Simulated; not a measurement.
A 32-atom cell of B on the Ag site in fcc Ag, charge 0, off equilibrium (a step of a relaxation). Method: PBE, PAW (plane waves to 420 eV). 6×6×6 shifted k-points, no spin polarisation. The relaxation began from host sites. No random moves were made, so the site's symmetry is held.

```
32
Lattice="8.297 0.000 0.000 0.000 8.297 0.000 0.000 0.000 8.297" Properties=species:S:1:pos:R:3 pbc="T T T"
B      0.000     0.000     0.000
Ag     0.000     2.074     2.074
Ag     2.074     0.000     2.074
Ag     2.074     2.074     0.000
Ag     0.000     0.000     4.148
Ag     0.000     2.074     6.223
Ag     2.074     0.000     6.223
Ag     2.074     2.074     4.148
Ag     0.000     4.148     0.000
Ag     0.000     6.223     2.074
Ag     2.074     4.148     2.074
Ag     2.074     6.223     0.000
Ag     0.000     4.148     4.148
Ag     0.000     6.223     6.223
Ag     2.074     4.148     6.223
Ag     2.074     6.223     4.148
Ag     4.148     0.000     0.000
Ag     4.148     2.074     2.074
Ag     6.223     0.000     2.074
Ag     6.223     2.074     0.000
Ag     4.148     0.000     4.148
Ag     4.148     2.074     6.223
Ag     6.223     0.000     6.223
Ag     6.223     2.074     4.148
Ag     4.148     4.148     0.000
Ag     4.148     6.223     2.074
Ag     6.223     4.148     2.074
Ag     6.223     6.223     0.000
Ag     4.148     4.148     4.148
Ag     4.148     6.223     6.223
Ag     6.223     4.148     6.223
Ag     6.223     6.223     4.148
```

Task: Which atoms (counted from 1) feel the largest forces, and how much energy is released by the end of this relaxation?

Result: 
| atom | Fx | Fy | Fz | size (eV/Å) |
|---|---|---|---|---|
| Ag2 | 0.00 | -0.23 | -0.23 | 0.32 |
| Ag3 | -0.23 | 0.00 | -0.23 | 0.32 |
| Ag4 | -0.23 | -0.23 | 0.00 | 0.32 |
| Ag6 | 0.00 | -0.23 | 0.23 | 0.32 |
| Ag7 | -0.23 | 0.00 | 0.23 | 0.32 |
| Ag14 | 0.00 | 0.23 | 0.23 | 0.32 |
| Ag12 | -0.23 | 0.23 | 0.00 | 0.32 |
| Ag10 | 0.00 | 0.23 | -0.23 | 0.32 |
| Ag28 | 0.23 | 0.23 | 0.00 | 0.32 |
| Ag23 | 0.23 | 0.00 | 0.23 | 0.32 |
| Ag19 | 0.23 | 0.00 | -0.23 | 0.32 |
| Ag20 | 0.23 | -0.23 | 0.00 | 0.32 |
Relaxation lowers the energy by 0.13 eV.
